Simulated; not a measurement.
Base system: Hf in the hcp (Mg type) structure (space group P6_3/mmc, No. 194; a = 3.1590 Å, c = 4.9998 Å).

The values are results of PBEsol (plane waves to 420 eV, PAW, no SOC), earlier PAW set, not measurements.

One change was made to it. Results:

```csv
quantity,base,after
density,13.72 g/cm³,9.79 g/cm³
c/a ratio,1.583,1.796
shortest interatomic distance,3.095 Å,3.126 Å
```

### Question
What was done to the base?
(A) Hf → Nb
(B) Hf → W
(C) Hf → Ce

### Answer
C, Hf → Ce. For comparison, the density in the other runs: Hf → Nb gives 8.56 g/cm³; Hf → W gives 19.02 g/cm³.

Open 4f shells without U are poorly described, and the f state was not checked. Whether these cells are dynamically stable was not tested. For Nb, W and Ce in this form, whether it has been made was not checked. Starting moments died away, wholly or in part, for Hf → Ce; another magnetic solution may exist. All final runs are without spin polarisation. This is not the structure that Ce (fcc) or Nb has at room temperature and ambient pressure. This is not the structure that W has at room temperature and ambient pressure.

The program is a quantum-chemistry and plane-wave code.
